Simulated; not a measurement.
Consider this model of molten tellurium (Te$_{84}$). The frame is taken from the liquid, at a set temperature of 900 K (mean kinetic temperature of the stretch 918 K), run with the CHGNet potential and a short-range wall. The volume is set by the preparation, not predicted. It is a model cell: composition and starting density were chosen by hand, and all elements were melted together. Levels lie close to the Fermi energy in this frame, and no moments were tried. The stretch lasted under a few ps.

```yaml
crystal:
  lattice:
    - [14.61877, 0.00000, 0.00000]
    - [0.00000, 14.61877, 0.00000]
    - [0.00000, 0.00000, 14.61877]
  atoms:
    - { symbol: Te, position: [0.36147, 0.19307, 0.38106] }
    - { symbol: Te, position: [0.40419, 0.01069, 0.23474] }
    - { symbol: Te, position: [0.36616, 0.80376, 0.85618] }
    - { symbol: Te, position: [0.84789, 0.32449, 0.39887] }
    - { symbol: Te, position: [0.54832, 0.20147, 0.23589] }
    - { symbol: Te, position: [0.70945, 0.57741, 0.12215] }
    - { symbol: Te, position: [0.67947, 0.05307, 0.55063] }
    - { symbol: Te, position: [0.69278, 0.01322, 0.13173] }
    - { symbol: Te, position: [0.47939, 0.34516, 0.35270] }
    - { symbol: Te, position: [0.10668, 0.20033, 0.70831] }
    - { symbol: Te, position: [0.43413, 0.17674, 0.08267] }
    - { symbol: Te, position: [0.06902, 0.08383, 0.07488] }
    - { symbol: Te, position: [0.87929, 0.11600, 0.14640] }
    - { symbol: Te, position: [0.83616, 0.49037, 0.28238] }
    - { symbol: Te, position: [0.26235, 0.22436, 0.92016] }
    - { symbol: Te, position: [0.06958, 0.49692, 0.16364] }
    - { symbol: Te, position: [0.25943, 0.86535, 0.11223] }
    - { symbol: Te, position: [0.88394, 0.28369, 0.05252] }
    - { symbol: Te, position: [0.31404, 0.48392, 0.54249] }
    - { symbol: Te, position: [0.99231, 0.68350, 0.88157] }
    - { symbol: Te, position: [0.52527, 0.24941, 0.56485] }
    - { symbol: Te, position: [0.98711, 0.97151, 0.57172] }
    - { symbol: Te, position: [0.34685, 0.58683, 0.71793] }
    - { symbol: Te, position: [0.75713, 0.27475, 0.88553] }
    - { symbol: Te, position: [0.78543, 0.81348, 0.43666] }
    - { symbol: Te, position: [0.72936, 0.72724, 0.00208] }
    - { symbol: Te, position: [0.85163, 0.93335, 0.29543] }
    - { symbol: Te, position: [0.86833, 0.58259, 0.00059] }
    - { symbol: Te, position: [0.43392, 0.94336, 0.57922] }
    - { symbol: Te, position: [0.52818, 0.49853, 0.87225] }
    - { symbol: Te, position: [0.55793, 0.22906, 0.95649] }
    - { symbol: Te, position: [0.37859, 0.08160, 0.75363] }
    - { symbol: Te, position: [0.52594, 0.39832, 0.03269] }
    - { symbol: Te, position: [0.07883, 0.84525, 0.83885] }
    - { symbol: Te, position: [0.14034, 0.90333, 0.50100] }
    - { symbol: Te, position: [0.02806, 0.50860, 0.66571] }
    - { symbol: Te, position: [0.82592, 0.85225, 0.12302] }
    - { symbol: Te, position: [0.34675, 0.95850, 0.95262] }
    - { symbol: Te, position: [0.78169, 0.41183, 0.71428] }
    - { symbol: Te, position: [0.53170, 0.40492, 0.68050] }
    - { symbol: Te, position: [0.27262, 0.67589, 0.16144] }
    - { symbol: Te, position: [0.38775, 0.26649, 0.77088] }
    - { symbol: Te, position: [0.38418, 0.82500, 0.33672] }
    - { symbol: Te, position: [0.16519, 0.33295, 0.07651] }
    - { symbol: Te, position: [0.35847, 0.59188, 0.37039] }
    - { symbol: Te, position: [0.76336, 0.19189, 0.30371] }
    - { symbol: Te, position: [0.65091, 0.48588, 0.35674] }
    - { symbol: Te, position: [0.17223, 0.22236, 0.30082] }
    - { symbol: Te, position: [0.68563, 0.56605, 0.78870] }
    - { symbol: Te, position: [0.80179, 0.03620, 0.88775] }
    - { symbol: Te, position: [0.08023, 0.49296, 0.36832] }
    - { symbol: Te, position: [0.50728, 0.77257, 0.19453] }
    - { symbol: Te, position: [0.24120, 0.43385, 0.89572] }
    - { symbol: Te, position: [0.26363, 0.42148, 0.28108] }
    - { symbol: Te, position: [0.12610, 0.69635, 0.33647] }
    - { symbol: Te, position: [0.82503, 0.69451, 0.59238] }
    - { symbol: Te, position: [0.59239, 0.83361, 0.54427] }
    - { symbol: Te, position: [0.55664, 0.89674, 0.08375] }
    - { symbol: Te, position: [0.29161, 0.59988, 0.97548] }
    - { symbol: Te, position: [0.57634, 0.01172, 0.39998] }
    - { symbol: Te, position: [0.52022, 0.54403, 0.17258] }
    - { symbol: Te, position: [0.01523, 0.86309, 0.02791] }
    - { symbol: Te, position: [0.68334, 0.36666, 0.56760] }
    - { symbol: Te, position: [0.62637, 0.03861, 0.74537] }
    - { symbol: Te, position: [0.92705, 0.68242, 0.35428] }
    - { symbol: Te, position: [0.93685, 0.34567, 0.84231] }
    - { symbol: Te, position: [0.24114, 0.95806, 0.66744] }
    - { symbol: Te, position: [0.83950, 0.96018, 0.71427] }
    - { symbol: Te, position: [0.76497, 0.82207, 0.82859] }
    - { symbol: Te, position: [0.56769, 0.88568, 0.83476] }
    - { symbol: Te, position: [0.65967, 0.71422, 0.30441] }
    - { symbol: Te, position: [0.22014, 0.03356, 0.20543] }
    - { symbol: Te, position: [0.39005, 0.74401, 0.51767] }
    - { symbol: Te, position: [0.01552, 0.31919, 0.25961] }
    - { symbol: Te, position: [0.23434, 0.74469, 0.74346] }
    - { symbol: Te, position: [0.61761, 0.61876, 0.60387] }
    - { symbol: Te, position: [0.16391, 0.39105, 0.63536] }
    - { symbol: Te, position: [0.06989, 0.69467, 0.53215] }
    - { symbol: Te, position: [0.89933, 0.53428, 0.49768] }
    - { symbol: Te, position: [0.04338, 0.14542, 0.53325] }
    - { symbol: Te, position: [0.06652, 0.70340, 0.13516] }
    - { symbol: Te, position: [0.83112, 0.09700, 0.45491] }
    - { symbol: Te, position: [0.99251, 0.17639, 0.89719] }
    - { symbol: Te, position: [0.29308, 0.21609, 0.59704] }
```

Computed with PBE, scalar-relativistic without spin-orbit coupling, PAW (unnamed code default set, large-core Te) (plane waves to 420 eV). Sampling: the zone centre alone; Fermi-Dirac width 0.1 eV; no spin polarisation. One k-point is coarse where levels lie close to the Fermi energy, as here: forces can move by some tenths of an eV/Å on a denser mesh.

Problem. What static pressure (without the ions' kinetic part) does the frame have on this sampling and cutoff?

Solution. 2.73 GPa

Problem. Give the forces on the atoms.

Solution. 
```
atom     Fx     Fy     Fz
----  -----  -----  -----
Te1   -0.42  -0.55   0.66
Te2    0.86  -0.06   0.52
Te3    1.05  -0.64   0.42
Te4    0.53   0.60   1.11
Te5    0.93  -0.13   0.02
Te6   -0.07  -0.84   0.76
Te7   -0.27  -0.30   0.64
Te8   -0.05   0.75  -0.09
Te9   -0.22   0.45  -0.23
Te10  -0.03  -0.30   0.57
Te11  -1.12  -0.43   0.35
Te12  -0.23  -0.34  -0.32
Te13   0.75  -0.08   0.17
Te14  -0.68   0.05  -0.33
Te15  -0.36  -0.03   0.18
Te16  -0.25   0.34  -0.47
Te17   0.17   0.29  -0.50
Te18  -0.45  -0.13   0.31
Te19   0.21   0.15  -0.12
Te20  -0.23  -0.56  -0.16
Te21  -0.66  -0.56  -0.11
Te22  -0.66   0.09   0.25
Te23   0.33  -0.34  -0.15
Te24  -0.11   0.17   0.32
Te25  -0.14  -0.20   0.31
Te26  -0.76  -0.06  -0.99
Te27   0.74   0.50   0.17
Te28   0.23  -0.21  -0.14
Te29  -0.95   0.10   0.23
Te30  -0.67   0.53   0.15
Te31   0.80  -0.91  -1.44
Te32   0.35  -1.41   0.26
Te33  -0.16   0.39   0.79
Te34   0.38   0.99  -0.16
Te35   1.13  -1.34  -0.62
Te36  -0.83   0.79   0.53
Te37   0.70   0.23   0.37
Te38  -0.29   1.03   0.15
Te39   0.90   0.13   0.86
Te40  -1.08   0.01   0.44
Te41   0.21  -0.78  -0.11
Te42   0.00   1.09   0.47
Te43  -0.56   0.44   0.50
Te44   0.26   0.24  -0.85
Te45  -0.32  -0.27   0.03
Te46  -1.49  -0.31  -0.91
Te47   0.02  -0.17   0.21
Te48   0.96  -0.12   0.37
Te49   0.27   0.63  -0.21
Te50   0.38   0.34   0.28
Te51   0.08  -0.28  -0.20
Te52  -0.57  -2.17   0.93
Te53  -0.37  -0.28   0.59
Te54   0.52   0.34   0.63
Te55   0.31   0.14   0.06
Te56  -0.59  -0.01   1.10
Te57   0.73  -0.62  -0.39
Te58   0.04   1.38  -2.15
Te59   0.30   0.06   0.11
Te60  -0.67  -0.16  -0.63
Te61  -0.36   0.12   0.38
Te62  -0.17   0.49  -0.36
Te63   0.70  -0.14  -2.39
Te64  -0.74   0.45   0.78
Te65  -0.27   0.14  -0.81
Te66   0.27   0.66  -0.48
Te67  -0.09   0.05  -0.22
Te68   0.01   0.36   0.06
Te69  -0.14  -0.40   0.09
Te70   0.53  -0.05  -0.18
Te71   0.28   0.30   0.36
Te72  -1.08   0.46   0.14
Te73   0.02   0.10   0.14
Te74  -0.96  -0.06  -0.39
Te75  -1.23  -0.34  -1.13
Te76   0.32   0.61   0.15
Te77   0.36  -0.60  -0.43
Te78   0.36   0.60   0.65
Te79   0.60  -0.04  -0.01
Te80   0.29   0.67   0.09
Te81  -0.13  -0.42   0.27
Te82   1.10   0.12  -0.44
Te83   0.73  -0.81  -0.04
Te84   0.78   0.07  -0.76
```
(forces in eV/Å)
